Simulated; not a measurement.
Model: alpha-Al2O3(0001), fully hydroxylated, (sqrt3 x sqrt3)R30 cell, 3 oxygen layers, lowest OH layer fixed; cell 8.3 x 8.3 Å at 120°; about 4 Å thick over its heavy atoms, 18 atoms held. All values below come from PBE-D3(BJ) (plane waves to 420 eV, PAW). k mesh 1 x 1 x 1. Some slab states, those with an expected open shell, are spin-polarised and the others are not. Slab thickness, cell and mesh are as stated and are not converged limits. Energies are static: no zero-point or thermal part. Relaxed states are local minima reached from one prepared geometry each.

One H a cell is brought to alpha-Al2O3(0001). Relaxed result near the molecule:

```
atom    x (Å)  y (Å)  z (Å)
-----  ------  -----  -----
O(0)   -6.375  5.395  6.214
O(2)   -4.095  6.963  6.197
O(3)   -3.913  4.162  6.159
H(48)  -6.179  4.913  7.030
H(50)  -3.125  6.993  6.291
H(51)  -3.594  4.362  7.048
H(52)  -5.885  8.514  7.018
H(a0)  -4.366  6.262  8.405
```

What is the adsorption energy against the free H and the slab before, and how much of it is dispersion?

-0.07 eV (negative: bound); the D3 term gives -0.07 eV of it, the free H being spin-polarised. Its closest contact to the surface is H(a0) to O(2) at 2.33 Å; no covalent or hydrogen bond holds it, so it is physisorbed.
